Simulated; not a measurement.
The parent structure is HfO₂ in the fluorite structure (space group Fm-3m, No. 225; a = 5.098 Å). Axes: x, y, z lie along the cube axes.

Level of theory: PBE/PAW, spin-orbit coupling left out.

Before the change:

- Smallest direct gap = 3.75 eV
- Band gap = 3.75 eV

One thing is altered: the cell is compressed by 2.50 % along z with no lateral relaxation; the atoms relax in the strained cell.

Task: Estimate the effect on the smallest direct gap and band gap.

Result: The smallest direct gap shrinks by 0.133 eV, from 3.75 eV to 3.61 eV; the band gap falls by 0.17 eV to 3.58 eV.

Spin-orbit coupling, missing from the scalar runs, can matter with Hf. Stability against distortions was not tested. This is not the structure that HfO2 has at room temperature and ambient pressure.
